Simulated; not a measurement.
Start from ZrSiO$_{4}$ (space group I4_1/amd, No. 141; a = 6.6776 Å, c = 6.0239 Å).

The values are results of Kohn–Sham DFT with the PBE functional, run with PAW and 420 eV plane waves, spin-orbit coupling left out, earlier PAW set, not measurements.

Base values:

```
Item               Result
---------------  --------
Volume per atom  11.19 Å³
```

Modification: a hydrostatic pressure of 1.8 GPa.

### Question
What does the calculation give for the volume per atom after the change?

### Answer
The volume per atom drops by 0.10 Å³ to 11.09 Å³.

Load acts through the strain it causes; cell and atoms are relaxed under it. Stability against distortions was not tested.
